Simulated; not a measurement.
Step 17 of a relaxation of a melt-quenched model of amorphous Si$_{18}$O$_{26}$C$_{12}$H$_{24}$. It is a model cell: composition and starting density were chosen by hand, and all elements were melted together.

```yaml
crystal:
  lattice:
    - [10.42092, 0.05489, 0.07164]
    - [0.05489, 10.96081, 0.04961]
    - [0.07164, 0.04961, 10.71355]
  atoms:
    - { symbol: Si, position: [0.30476, 0.44673, 0.22285] }
    - { symbol: Si, position: [0.24619, 0.02763, 0.55909] }
    - { symbol: Si, position: [0.73598, 0.44636, 0.23833] }
    - { symbol: Si, position: [0.53822, 0.51751, 0.03440] }
    - { symbol: Si, position: [0.18523, 0.63405, 0.39849] }
    - { symbol: Si, position: [0.02288, 0.42147, 0.53197] }
    - { symbol: Si, position: [0.04468, 0.87084, 0.41327] }
    - { symbol: Si, position: [0.86603, 0.49884, 0.69281] }
    - { symbol: Si, position: [0.00215, 0.09405, 0.71746] }
    - { symbol: Si, position: [0.76223, 0.95028, 0.14677] }
    - { symbol: Si, position: [0.01326, 0.39835, 0.14281] }
    - { symbol: Si, position: [0.01666, 0.32461, 0.86286] }
    - { symbol: Si, position: [0.59386, 0.79512, 0.97132] }
    - { symbol: Si, position: [0.01577, 0.00075, 0.98907] }
    - { symbol: Si, position: [0.82725, 0.05137, 0.47573] }
    - { symbol: Si, position: [0.66769, 0.17962, 0.28971] }
    - { symbol: Si, position: [0.22347, 0.27525, 0.69339] }
    - { symbol: Si, position: [0.64946, 0.30399, 0.82786] }
    - { symbol: O, position: [0.95592, 0.45502, 0.82405] }
    - { symbol: O, position: [0.65757, 0.85393, 0.09661] }
    - { symbol: O, position: [0.16203, 0.36661, 0.59258] }
    - { symbol: O, position: [0.17044, 0.39096, 0.17496] }
    - { symbol: O, position: [0.01375, 0.99894, 0.83235] }
    - { symbol: O, position: [0.31096, 0.93400, 0.65952] }
    - { symbol: O, position: [0.11313, 0.75634, 0.34083] }
    - { symbol: O, position: [0.27931, 0.57963, 0.28881] }
    - { symbol: O, position: [0.52935, 0.66414, 0.01316] }
    - { symbol: O, position: [0.69975, 0.78312, 0.85814] }
    - { symbol: O, position: [0.41122, 0.46784, 0.10989] }
    - { symbol: O, position: [0.81811, 0.88727, 0.27584] }
    - { symbol: O, position: [0.16094, 0.12385, 0.66091] }
    - { symbol: O, position: [0.67564, 0.48429, 0.10239] }
    - { symbol: O, position: [0.34914, 0.11671, 0.48936] }
    - { symbol: O, position: [0.93023, 0.04880, 0.59678] }
    - { symbol: O, position: [0.95458, 0.22637, 0.76183] }
    - { symbol: O, position: [0.15408, 0.96958, 0.45641] }
    - { symbol: O, position: [0.17425, 0.30815, 0.83350] }
    - { symbol: O, position: [0.99801, 0.29723, 0.43974] }
    - { symbol: O, position: [0.36578, 0.35010, 0.32491] }
    - { symbol: O, position: [0.87052, 0.96987, 0.03725] }
    - { symbol: O, position: [0.94324, 0.76642, 0.65944] }
    - { symbol: O, position: [0.69246, 0.08250, 0.17508] }
    - { symbol: O, position: [0.07642, 0.53913, 0.44667] }
    - { symbol: O, position: [0.27027, 0.11811, 0.16176] }
    - { symbol: C, position: [0.17457, 0.13921, 0.10894] }
    - { symbol: C, position: [0.72420, 0.38395, 0.68737] }
    - { symbol: C, position: [0.89161, 0.29133, 0.36542] }
    - { symbol: C, position: [0.42527, 0.38821, 0.43774] }
    - { symbol: C, position: [0.67261, 0.98584, 0.53776] }
    - { symbol: C, position: [0.99150, 0.27099, 0.02532] }
    - { symbol: C, position: [0.68015, 0.56400, 0.35096] }
    - { symbol: C, position: [0.90152, 0.94059, 0.36301] }
    - { symbol: C, position: [0.00225, 0.80222, 0.57476] }
    - { symbol: C, position: [0.06538, 0.15154, 0.04852] }
    - { symbol: C, position: [0.88890, 0.38017, 0.26486] }
    - { symbol: C, position: [0.80221, 0.20004, 0.39337] }
    - { symbol: H, position: [0.54409, 0.14947, 0.35129] }
    - { symbol: H, position: [0.48904, 0.87679, 0.92941] }
    - { symbol: H, position: [0.88753, 0.25238, 0.03094] }
    - { symbol: H, position: [0.63626, 0.91659, 0.47180] }
    - { symbol: H, position: [0.76376, 0.30058, 0.64179] }
    - { symbol: H, position: [0.73663, 0.70503, 0.82617] }
    - { symbol: H, position: [0.69300, 0.93743, 0.62738] }
    - { symbol: H, position: [0.34149, 0.85478, 0.63138] }
    - { symbol: H, position: [0.51007, 0.31103, 0.78173] }
    - { symbol: H, position: [0.63474, 0.30922, 0.23471] }
    - { symbol: H, position: [0.58150, 0.59666, 0.33722] }
    - { symbol: H, position: [0.10840, 0.90464, 0.02781] }
    - { symbol: H, position: [0.36297, 0.25923, 0.68727] }
    - { symbol: H, position: [0.49414, 0.46111, 0.42094] }
    - { symbol: H, position: [0.35293, 0.42030, 0.50529] }
    - { symbol: H, position: [0.54296, 0.45628, 0.90971] }
    - { symbol: H, position: [0.98936, 0.51728, 0.07738] }
    - { symbol: H, position: [0.26763, 0.67093, 0.50402] }
    - { symbol: H, position: [0.74389, 0.64137, 0.32843] }
    - { symbol: H, position: [0.69619, 0.53899, 0.44894] }
    - { symbol: H, position: [0.32262, 0.15097, 0.40652] }
    - { symbol: H, position: [0.65289, 0.42450, 0.62411] }
    - { symbol: H, position: [0.59609, 0.05470, 0.55400] }
    - { symbol: H, position: [0.47569, 0.30928, 0.47796] }
```

Method: PBE, scalar-relativistic without spin-orbit coupling (plane waves to 420 eV, PAW). Sampling: the zone centre alone; Fermi-Dirac width 0.02 eV; no spin polarisation.

### Question
Give the forces on the atoms.

### Answer

```
atom     Fx     Fy     Fz
----  -----  -----  -----
Si1   -0.03   0.08  -0.02
Si2    0.20   0.05  -0.10
Si3   -0.02   0.03  -0.04
Si4    0.02   0.03  -0.01
Si5   -0.04   0.04   0.07
Si6    0.04  -0.03   0.08
Si7    0.06   0.04  -0.04
Si8   -0.11  -0.03   0.08
Si9    0.05   0.07  -0.10
Si10  -0.06  -0.03  -0.05
Si11   0.01  -0.03   0.03
Si12  -0.04   0.00   0.03
Si13   0.08   0.04   0.00
Si14  -0.06  -0.10  -0.09
Si15   0.04  -0.01   0.01
Si16  -0.04  -0.03  -0.03
Si17  -0.02  -0.02   0.02
Si18  -0.03   0.02   0.01
O19    0.02  -0.03  -0.03
O20    0.02   0.00   0.01
O21    0.04   0.05  -0.01
O22    0.03   0.02  -0.02
O23    0.00  -0.02   0.02
O24   -0.07   0.03  -0.17
O25    0.02   0.03   0.00
O26    0.00  -0.06  -0.05
O27   -0.04  -0.05   0.02
O28    0.19  -0.72  -0.27
O29    0.04   0.00   0.04
O30    0.02   0.02  -0.01
O31   -0.06  -0.02   0.02
O32   -0.01   0.00   0.00
O33   -0.47   0.25  -0.82
O34   -0.07  -0.02   0.09
O35   -0.01  -0.03   0.03
O36   -0.03  -0.08   0.16
O37    0.00   0.00  -0.08
O38   -0.03   0.07   0.06
O39   -0.08  -0.07   0.01
O40    0.04   0.02   0.07
O41    0.05   0.08  -0.07
O42    0.04   0.02   0.02
O43    0.04  -0.08  -0.06
O44    0.02  -0.05  -0.01
C45   -0.09   0.08   0.02
C46    0.09   0.10  -0.07
C47    0.00  -0.09  -0.06
C48    0.04   0.01   0.01
C49   -0.20  -0.25   0.09
C50   -0.01  -0.05   0.03
C51    0.00   0.02   0.02
C52   -0.07   0.02  -0.02
C53   -0.03  -0.11   0.07
C54    0.11   0.05   0.03
C55    0.05   0.02  -0.02
C56    0.07   0.04   0.00
H57   -0.01   0.00   0.00
H58   -0.01   0.00   0.01
H59    0.01  -0.01   0.02
H60    0.11   0.33   0.27
H61   -0.04   0.02   0.01
H62   -0.24   0.67   0.22
H63   -0.12   0.20  -0.39
H64    0.00   0.13   0.01
H65    0.03  -0.04   0.01
H66    0.00   0.00   0.01
H67    0.01   0.00   0.01
H68    0.00   0.00  -0.01
H69    0.00   0.00   0.00
H70    0.01   0.00  -0.02
H71    0.00   0.00  -0.01
H72    0.00  -0.01   0.00
H73    0.00  -0.02   0.02
H74    0.00   0.00  -0.01
H75    0.00  -0.02   0.00
H76   -0.01   0.00  -0.01
H77    0.36  -0.32   0.91
H78    0.01  -0.04   0.01
H79    0.21  -0.23   0.01
H80   -0.01   0.01  -0.01
```
(forces in eV/Å)
